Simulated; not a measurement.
## A series of runs on a (001) slab of ZnS (cut from a parent of space group no. 186; 16 atoms in the cell)

```yaml
crystal:
  lattice:
    - [3.84647, 0.00000, 0.00000]
    - [-1.92324, 3.33114, 0.00000]
    - [0.00000, 0.00000, 34.11810]
  atoms:
    - { symbol: Zn, position: [0.33333, 0.66667, 0.32884] }
    - { symbol: Zn, position: [0.66667, 0.33333, 0.69362] }
    - { symbol: Zn, position: [0.33333, 0.66667, 0.60234] }
    - { symbol: Zn, position: [0.66667, 0.33333, 0.23756] }
    - { symbol: Zn, position: [0.00000, 0.00000, 0.51133] }
    - { symbol: Zn, position: [0.00000, 0.00000, 0.14655] }
    - { symbol: Zn, position: [0.66667, 0.33333, 0.42034] }
    - { symbol: Zn, position: [0.33333, 0.66667, 0.78511] }
    - { symbol: S, position: [0.00000, 0.00000, 0.21489] }
    - { symbol: S, position: [0.00000, 0.00000, 0.57966] }
    - { symbol: S, position: [0.66667, 0.33333, 0.48867] }
    - { symbol: S, position: [0.33333, 0.66667, 0.85345] }
    - { symbol: S, position: [0.33333, 0.66667, 0.67071] }
    - { symbol: S, position: [0.66667, 0.33333, 0.30593] }
    - { symbol: S, position: [0.66667, 0.33333, 0.76221] }
    - { symbol: S, position: [0.33333, 0.66667, 0.39744] }
```

Base run A: PBE, PAW files, self-consistent single point.

Its settings: basis.ecutwfc = 30.9 Ry; kpoints.mp_grid.grid = 7 7 1; hamiltonian.xc = pbe; hamiltonian.pseudopotentials = {kind: paw} (the program's default PAW files); scf.occupations.method = methfessel_paxton; scf.occupations.width = 0.0073 Ry.

The starting cell comes from a database of computed structures (which also holds hypothetical and non-ambient phases and stackings), without a prior relaxation at this level. The slab is cut from that crystal, and its faces are unrelaxed. Its lattice was rescaled in the plane by a random factor within 2.5 % of one. Spin polarisation is off, though cut faces can carry moments; the slab shows no gap. The two faces of this cut differ (one ends in Zn, the other in S, and each outermost atom hangs by a single bond), and no dipole correction was used. The largest force needn't fall on the same atom in every run.

Runs:
- B: hamiltonian.xc: pbe → lda [LDA (PW92)]
- C: hamiltonian.xc: pbe → pbesol [PBEsol]
- D: hamiltonian.xc: pbe → rpbe [RPBE]
- E: hamiltonian.xc: pbe → revpbe [revPBE]
- F: hamiltonian.xc: pbe → blyp [BLYP]
- G: basis.ecutwfc: 30.9 Ry → 36.7 Ry; hamiltonian.xc: pbe → r2scan [r2SCAN]

```tsv
run	largest force (eV/Å)
A	0.681
B	0.830
C	0.678
D	0.788
E	0.737
F	0.906
G	0.691
```

Run F against A: The largest force goes from 0.681 to 0.906 eV/Å.

Run B against A: The largest force goes from 0.681 to 0.830 eV/Å, but on another atom: in A it acts on the Zn atom under the outermost S, in B on that S atom itself.

Run E against A: The largest force goes from 0.681 to 0.737 eV/Å.

Keys are those of the program.
